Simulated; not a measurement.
Structure of liquid or glassy (it is in mid-quench) Bi$_{8}$In$_{16}$O$_{36}$ (periodic cell): The frame is taken from the quench, at a set temperature of 1522 K (mean kinetic temperature of the ramp that ends there 1652 K), run with the CHGNet potential and a short-range wall. O atoms were pushed apart under 1.9 Å during the dynamics, to hinder bonds among them. The volume is set by the preparation, not predicted. It is a model cell: composition and starting density were chosen by hand, and all elements were melted together. The stretch lasted under a few ps.

```yaml
crystal:
  lattice:
    - [9.62342, 0.00000, 0.00000]
    - [0.00000, 9.62342, 0.00000]
    - [0.00000, 0.00000, 9.62342]
  atoms:
    - { symbol: Bi, position: [0.86038, 0.33645, 0.66024] }
    - { symbol: Bi, position: [0.93255, 0.88171, 0.47199] }
    - { symbol: Bi, position: [0.74286, 0.87522, 0.80338] }
    - { symbol: Bi, position: [0.23443, 0.43474, 0.69373] }
    - { symbol: Bi, position: [0.46038, 0.31545, 0.08375] }
    - { symbol: Bi, position: [0.60250, 0.89480, 0.17954] }
    - { symbol: Bi, position: [0.23708, 0.13495, 0.40675] }
    - { symbol: Bi, position: [0.04944, 0.32822, 0.03938] }
    - { symbol: In, position: [0.36518, 0.74115, 0.77442] }
    - { symbol: In, position: [0.77650, 0.57783, 0.18505] }
    - { symbol: In, position: [0.24761, 0.95111, 0.10218] }
    - { symbol: In, position: [0.67742, 0.17395, 0.95361] }
    - { symbol: In, position: [0.35594, 0.58824, 0.15834] }
    - { symbol: In, position: [0.62807, 0.07456, 0.53089] }
    - { symbol: In, position: [0.04415, 0.60175, 0.39493] }
    - { symbol: In, position: [0.63331, 0.49004, 0.84596] }
    - { symbol: In, position: [0.79640, 0.25640, 0.32357] }
    - { symbol: In, position: [0.43424, 0.37751, 0.43829] }
    - { symbol: In, position: [0.63297, 0.66964, 0.51848] }
    - { symbol: In, position: [0.01369, 0.72033, 0.86277] }
    - { symbol: In, position: [0.07296, 0.05600, 0.80320] }
    - { symbol: In, position: [0.92350, 0.94310, 0.12122] }
    - { symbol: In, position: [0.42191, 0.06884, 0.77840] }
    - { symbol: In, position: [0.34985, 0.80676, 0.43575] }
    - { symbol: O, position: [0.43518, 0.89784, 0.60643] }
    - { symbol: O, position: [0.71317, 0.86072, 0.56953] }
    - { symbol: O, position: [0.57379, 0.69935, 0.76404] }
    - { symbol: O, position: [0.42188, 0.79282, 0.07039] }
    - { symbol: O, position: [0.80478, 0.33143, 0.86559] }
    - { symbol: O, position: [0.05965, 0.25298, 0.80808] }
    - { symbol: O, position: [0.56746, 0.54744, 0.09030] }
    - { symbol: O, position: [0.39775, 0.56608, 0.52702] }
    - { symbol: O, position: [0.77931, 0.53924, 0.66782] }
    - { symbol: O, position: [0.54320, 0.77671, 0.34226] }
    - { symbol: O, position: [0.35877, 0.19072, 0.59214] }
    - { symbol: O, position: [0.11817, 0.43338, 0.53466] }
    - { symbol: O, position: [0.94421, 0.45590, 0.26010] }
    - { symbol: O, position: [0.91397, 0.05479, 0.96858] }
    - { symbol: O, position: [0.35307, 0.99505, 0.29804] }
    - { symbol: O, position: [0.32268, 0.39172, 0.26435] }
    - { symbol: O, position: [0.26767, 0.16190, 0.05442] }
    - { symbol: O, position: [0.21231, 0.65436, 0.31890] }
    - { symbol: O, position: [0.74322, 0.27853, 0.12857] }
    - { symbol: O, position: [0.60935, 0.29192, 0.49290] }
    - { symbol: O, position: [0.23057, 0.44618, 0.97908] }
    - { symbol: O, position: [0.64417, 0.11374, 0.74699] }
    - { symbol: O, position: [0.07211, 0.79647, 0.04960] }
    - { symbol: O, position: [0.50769, 0.31973, 0.85438] }
    - { symbol: O, position: [0.88504, 0.66312, 0.49819] }
    - { symbol: O, position: [0.68284, 0.50573, 0.37231] }
    - { symbol: O, position: [0.64944, 0.09434, 0.32320] }
    - { symbol: O, position: [0.16779, 0.67149, 0.71087] }
    - { symbol: O, position: [0.49696, 0.07159, 0.00582] }
    - { symbol: O, position: [0.98318, 0.11307, 0.28652] }
    - { symbol: O, position: [0.80403, 0.83390, 0.23864] }
    - { symbol: O, position: [0.15514, 0.96699, 0.51989] }
    - { symbol: O, position: [0.85465, 0.14055, 0.55081] }
    - { symbol: O, position: [0.25081, 0.92395, 0.85975] }
    - { symbol: O, position: [0.83206, 0.63756, 0.96786] }
    - { symbol: O, position: [0.97073, 0.89533, 0.73843] }
```

Computed with PBE, scalar-relativistic without spin-orbit coupling (plane waves to 420 eV, PAW). Sampling: the zone centre alone; Fermi-Dirac width 0.1 eV; no spin polarisation.

Question: What static pressure (without the ions' kinetic part) does the frame have on this sampling and cutoff?

Answer: 61.3 kbar

Question: Give the DFT forces beside those of the CHGNet potential, and the mean absolute difference of the components.

Answer: 
```
atom     Fx     Fy     Fz  Fx CHGNet  Fy CHGNet  Fz CHGNet
----  -----  -----  -----  ---------  ---------  ---------
Bi1    1.55   0.06  -1.57       1.87       0.13      -1.32
Bi2   -0.44   2.51   0.36      -0.18       1.97       0.50
Bi3   -1.19  -0.05  -1.01      -0.96      -0.25      -0.50
Bi4    2.20   0.15   2.80       2.58       0.33       3.12
Bi5   -1.56  -1.68   0.34      -1.51      -1.70       0.03
Bi6   -1.45   2.60  -0.54      -2.18       2.66      -1.23
Bi7   -3.22   0.76   0.45      -2.85       1.01       0.60
Bi8    0.87  -1.05   0.61       0.96      -0.73       0.10
In9   -0.45   1.39  -0.11      -0.52       1.03      -0.11
In10  -0.78  -0.48   0.02      -0.63      -0.38      -0.47
In11   1.44  -0.78  -1.56       1.31      -0.77      -1.32
In12   2.99   0.20  -0.19       2.17      -0.14      -0.06
In13  -0.72   1.67  -0.46      -0.54       1.34      -0.53
In14  -0.03   0.12  -0.13      -0.38      -0.33       0.25
In15  -1.43  -4.19   0.64      -1.30      -3.70       0.73
In16   1.93   2.18   0.11       1.65       2.02       0.35
In17   1.09   0.08   1.90       1.14       0.23       1.78
In18   1.57   0.79   0.45       0.94       0.65       0.62
In19   0.83  -3.07  -0.09       0.57      -2.56      -0.04
In20   0.62  -1.91  -0.01       0.33      -1.81       0.11
In21   1.63  -0.74   0.26       1.54      -0.83       0.16
In22   2.08  -0.45   3.95       2.33      -0.41       3.57
In23  -0.83   0.59   0.20      -0.64       0.37       0.15
In24  -1.89  -0.28  -0.44      -1.87      -0.37      -0.32
O25    0.28   0.35   1.58       0.27       0.35       1.62
O26    0.84   1.65   1.40       0.96       1.70       0.94
O27   -0.29  -0.74   0.57       0.08      -0.55       0.40
O28   -2.16  -0.75  -0.01      -1.78      -0.63      -0.06
O29   -0.67   0.42   1.01      -0.59       0.44       1.00
O30    0.82   2.75  -0.63       0.51       3.01      -0.59
O31   -0.26  -0.79  -1.18      -0.01      -0.63      -1.01
O32    0.45   1.44   1.48       0.40       1.14       1.47
O33   -2.39   0.65   1.48      -2.08       0.42       1.36
O34   -0.80  -1.17   0.98      -0.57      -1.37       1.43
O35   -0.11   0.31   0.78      -0.15       0.62       0.58
O36   -2.51  -0.42  -2.75      -3.00      -0.70      -3.10
O37    0.51  -0.21  -0.74       0.25      -0.42      -0.88
O38   -1.19   2.91  -4.30      -1.02       3.02      -4.27
O39    0.36  -1.80  -0.68       0.85      -1.65      -0.74
O40   -0.28   0.36  -0.75      -0.44       0.33      -0.82
O41   -2.31   0.72   0.03      -2.25       0.95       0.12
O42    4.34   2.82  -1.66       4.36       2.72      -1.98
O43   -0.92   0.84  -1.73      -0.66       0.97      -1.60
O44    1.65  -0.70   1.13       2.18      -0.50       0.79
O45    0.41   1.31   0.74       0.31       0.86       1.18
O46   -0.21  -2.49  -0.04      -0.28      -2.31      -0.25
O47    1.15   1.08   1.58       1.03       0.91       1.22
O48   -0.80   0.25   0.40      -0.77       0.36       0.17
O49    0.21   1.51   0.09      -0.46       1.94       0.27
O50   -0.50   0.71  -0.72      -0.55       0.25      -0.62
O51   -0.84  -2.19  -1.46      -0.50      -1.83      -1.31
O52    0.29  -0.89   0.88       0.41      -0.82       0.56
O53    0.55  -0.59  -1.01       0.72      -0.41      -0.80
O54    0.31  -0.85  -1.13      -0.02      -0.59      -0.94
O55    0.67  -2.76   1.64       0.64      -3.00       2.25
O56    0.57  -0.68  -0.04       0.18      -0.91       0.07
O57   -0.39  -0.81  -0.59      -0.18      -0.79      -0.50
O58    0.69   1.13  -0.40       0.65       0.95      -0.42
O59    0.03   0.42  -0.44      -0.42       0.23      -0.04
O60   -2.30  -2.19  -1.50      -1.91      -1.83      -1.70
```
(forces in eV/Å)
Mean absolute difference 0.220 eV/Å against an r.m.s. DFT component of 1.39 eV/Å.
